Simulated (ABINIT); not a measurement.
Short convergence ladders for CaHg (Pm-3m, 2 atoms in the cell)

```yaml
crystal:
  lattice:
    - [3.77342, 0.00000, 0.00000]
    - [0.00000, 3.77342, 0.00000]
    - [0.00000, 0.00000, 3.77342]
  atoms:
    - { symbol: Ca, position: [0.00000, 0.00000, 0.00000] }
    - { symbol: Hg, position: [0.50000, 0.50000, 0.50000] }
```

Base method: LDA (PW92), norm-conserving pseudopotentials (PseudoDojo nc-sr-04 LDA standard) (plane waves; ABINIT).

Base settings: pseudos = [Ca.upf, Hg.upf]; ecut = 36 Ha; occopt = 7; tsmear = 0.1 eV; ngkpt = 4 4 4; nshiftk = 1; shiftk = 0 0 0; potentials = PseudoDojo nc-sr-04 LDA standard; nband = 21; kptopt = 1.

Core times come from one kind of shared machine, to one figure; runs under 30 s give none.

**Zone-centre phonons against the cutoff**

In this ladder: tolvrs = default; prtwf = default; prtden = default; istwfk = *1; tolvrs1 = 1e-16; ndtset = 2; prtwf1 = 1; getwfk2 = 1; kptopt2 = 2.

The mesh stays at the base's, so the ladder's end is converged at best in this setting alone. In both ladders the acoustic sum rule isn't imposed (asr = 0), so part of the small shifts can come from its breaking.

Frequencies are those of the unrelaxed cell, without the LO-TO term of polar crystals.

Only quantities that move along the ladder and can be compared are tabulated.

| ecut | highest zone-centre frequency (cm⁻¹) | core time / last (rough) |
|---|---|---|
| 18 Ha | 107.8 | 0.4 |
| 22 Ha | 112.5 | 0.2 |
| 25 Ha | 111.1 | 0.4 |
| 36 Ha | 111.0 | 0.5 |
| 54 Ha | 111.9 | 1 |

Coarsest ecut that holds the highest zone-centre frequency within 2 cm⁻¹ of the last step, with all finer ones: 22 Ha; the step before is off by 4.2 cm⁻¹. The times scatter too much to rank neighbouring steps: a lower cutoff doesn't make a step dearer, as the 18 Ha row might suggest.

**Zone-centre phonons against the mesh**

In this ladder: tolvrs = default; prtwf = default; prtden = default; istwfk = *1; tolvrs1 = 1e-16; ndtset = 2; prtwf1 = 1; getwfk2 = 1; kptopt2 = 2.

Frequencies are those of the unrelaxed cell, without the LO-TO term of polar crystals.

Only quantities that move along the ladder and can be compared are tabulated.

| ngkpt | highest zone-centre frequency (cm⁻¹) | core time / last (rough) |
|---|---|---|
| 3 3 3 | 108.4 | 0.04 |
| 5 5 5 | 111.4 | 0.09 |
| 7 7 7 | 109.2 | 0.2 |
| 10 10 10 | 111.9 | 0.7 |
| 13 13 13 | 113.6 | 1 |

Coarsest ngkpt that holds the highest zone-centre frequency within 2 cm⁻¹: not settled: the last two steps still differ by 1.6 cm⁻¹, over half the tolerance, so the ladder does not show it.

On the base run: the starting cell comes from a database of computed structures (which also holds hypothetical and non-ambient phases and stackings), without a prior relaxation at this level. Its lattice was rescaled by up to half a per cent. In the base run, with a pressure of about -4 GPa the cell is away from its equilibrium volume at this level. Without a gap this mesh is coarse (it stands for a supercell whose shortest vector is 15 Å).
